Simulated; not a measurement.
Starting geometry of a relaxation of a model of amorphous Si24O51Lu2, as a machine-learned potential (CHGNet) left it. It is a model cell: composition and starting density were chosen by hand, and all elements were melted together.

```yaml
crystal:
  lattice:
    - [10.50166, 0.00000, 0.00000]
    - [0.00000, 10.50166, 0.00000]
    - [0.00000, 0.00000, 10.50166]
  atoms:
    - { symbol: Si, position: [0.96423, 0.85868, 0.25068] }
    - { symbol: Si, position: [0.40897, 0.63427, 0.07134] }
    - { symbol: Si, position: [0.56913, 0.43332, 0.37281] }
    - { symbol: Si, position: [0.10576, 0.69114, 0.77880] }
    - { symbol: Si, position: [0.02388, 0.26408, 0.52062] }
    - { symbol: Si, position: [0.80233, 0.38397, 0.84129] }
    - { symbol: Si, position: [0.44787, 0.20037, 0.01084] }
    - { symbol: Si, position: [0.09829, 0.39832, 0.77464] }
    - { symbol: Si, position: [0.49639, 0.06964, 0.75081] }
    - { symbol: Si, position: [0.23500, 0.86124, 0.36848] }
    - { symbol: Si, position: [0.70389, 0.98137, 0.34527] }
    - { symbol: Si, position: [0.45288, 0.00269, 0.23327] }
    - { symbol: Si, position: [0.41100, 0.66223, 0.36588] }
    - { symbol: Si, position: [0.87422, 0.73090, 0.61269] }
    - { symbol: Si, position: [0.25171, 0.91314, 0.65556] }
    - { symbol: Si, position: [0.01639, 0.30143, 0.23408] }
    - { symbol: Si, position: [0.54524, 0.15500, 0.45638] }
    - { symbol: Si, position: [0.80655, 0.46559, 0.57050] }
    - { symbol: Si, position: [0.98998, 0.06279, 0.04778] }
    - { symbol: Si, position: [0.22960, 0.39363, 0.03943] }
    - { symbol: Si, position: [0.63808, 0.76655, 0.48743] }
    - { symbol: Si, position: [0.62038, 0.42968, 0.06530] }
    - { symbol: Si, position: [0.77601, 0.08727, 0.83538] }
    - { symbol: Si, position: [0.97904, 0.99730, 0.62485] }
    - { symbol: O, position: [0.43980, 0.08462, 0.36471] }
    - { symbol: O, position: [0.98641, 0.11370, 0.52396] }
    - { symbol: O, position: [0.28707, 0.53499, 0.06911] }
    - { symbol: O, position: [0.75430, 0.46904, 0.71628] }
    - { symbol: O, position: [0.75057, 0.44227, 0.97755] }
    - { symbol: O, position: [0.52787, 0.54369, 0.01766] }
    - { symbol: O, position: [0.95221, 0.71186, 0.74339] }
    - { symbol: O, position: [0.44203, 0.06784, 0.09296] }
    - { symbol: O, position: [0.68620, 0.13077, 0.38984] }
    - { symbol: O, position: [0.45300, 0.67432, 0.21767] }
    - { symbol: O, position: [0.51826, 0.30113, 0.42446] }
    - { symbol: O, position: [0.69330, 0.46974, 0.46269] }
    - { symbol: O, position: [0.93539, 0.86257, 0.55347] }
    - { symbol: O, position: [0.48431, 0.74104, 0.48059] }
    - { symbol: O, position: [0.12378, 0.05567, 0.97246] }
    - { symbol: O, position: [0.57629, 0.28222, 0.04509] }
    - { symbol: O, position: [0.95610, 0.38595, 0.83749] }
    - { symbol: O, position: [0.44117, 0.17075, 0.85792] }
    - { symbol: O, position: [0.13084, 0.54379, 0.73558] }
    - { symbol: O, position: [0.11103, 0.30938, 0.64474] }
    - { symbol: O, position: [0.63431, 0.44849, 0.22659] }
    - { symbol: O, position: [0.33432, 0.28421, 0.06896] }
    - { symbol: O, position: [0.99784, 0.91413, 0.10828] }
    - { symbol: O, position: [0.19504, 0.36476, 0.89004] }
    - { symbol: O, position: [0.08346, 0.28657, 0.37860] }
    - { symbol: O, position: [0.38123, 0.96395, 0.72882] }
    - { symbol: O, position: [0.12099, 0.99195, 0.68973] }
    - { symbol: O, position: [0.98331, 0.16335, 0.16715] }
    - { symbol: O, position: [0.26176, 0.70738, 0.37674] }
    - { symbol: O, position: [0.52574, 0.13196, 0.60921] }
    - { symbol: O, position: [0.89418, 0.39045, 0.25172] }
    - { symbol: O, position: [0.84418, 0.94466, 0.29912] }
    - { symbol: O, position: [0.44110, 0.51436, 0.39787] }
    - { symbol: O, position: [0.11499, 0.37393, 0.13886] }
    - { symbol: O, position: [0.63372, 0.02099, 0.81300] }
    - { symbol: O, position: [0.11767, 0.73654, 0.92305] }
    - { symbol: O, position: [0.85118, 0.06922, 0.97104] }
    - { symbol: O, position: [0.21393, 0.76674, 0.69126] }
    - { symbol: O, position: [0.59668, 0.94230, 0.23601] }
    - { symbol: O, position: [0.86879, 0.02784, 0.72774] }
    - { symbol: O, position: [0.69798, 0.70239, 0.36335] }
    - { symbol: O, position: [0.37728, 0.76462, 0.99973] }
    - { symbol: O, position: [0.75105, 0.24019, 0.81621] }
    - { symbol: O, position: [0.09045, 0.89693, 0.33489] }
    - { symbol: O, position: [0.89346, 0.59365, 0.52695] }
    - { symbol: O, position: [0.71730, 0.73267, 0.62088] }
    - { symbol: O, position: [0.32139, 0.91334, 0.24242] }
    - { symbol: O, position: [0.65886, 0.91965, 0.48076] }
    - { symbol: O, position: [0.94872, 0.70837, 0.24247] }
    - { symbol: O, position: [0.27515, 0.92783, 0.50188] }
    - { symbol: O, position: [0.88947, 0.34153, 0.54045] }
    - { symbol: Lu, position: [0.82936, 0.56886, 0.29900] }
    - { symbol: Lu, position: [0.20635, 0.87265, 0.02419] }
```

All values below come from PBE, scalar-relativistic without spin-orbit coupling (plane waves to 420 eV, PAW). Sampling: the zone centre alone; Fermi-Dirac width 0.02 eV; no spin polarisation. The cell may change its shape at fixed volume.

Bonds are counted up to Si-Si 2.60 Å, Si-O 1.90 Å, Si-Lu 3.28 Å, O-O 1.58 Å, O-Lu 2.78 Å, Lu-Lu 4.11 Å. Two cations that share two anions don't count as bonded, nor two that share one unless they lie closer than Si-Si 2.38 Å, Si-Lu 3.19 Å, Lu-Lu 4.00 Å.

### Question
What does the relaxation do?

### Answer
The energy falls by 16 meV/atom in 13 steps, and the largest force component goes from 0.52 to 0.011 eV/Å. The calculation finished and met its thresholds. Stress components of up to 0.8 GPa stay. Mean coordination at one set of cut-offs (metal atoms count anions alone where O, N, F or Cl are present): Si 4.00 to 4.00, O 2.10 to 2.10, Lu 5.50 to 5.50.

### Question
Which 6 atoms move most, and how (Å, apart from the cell's own change and a common shift)?

### Answer

```csv
atom,dx,dy,dz
O73,-0.25,0.04,-0.39
O68,-0.08,-0.30,-0.05
Lu77,0.19,0.06,-0.09
O48,0.12,0.16,0.00
Si1,-0.11,-0.04,-0.16
O41,0.09,0.11,0.14
```
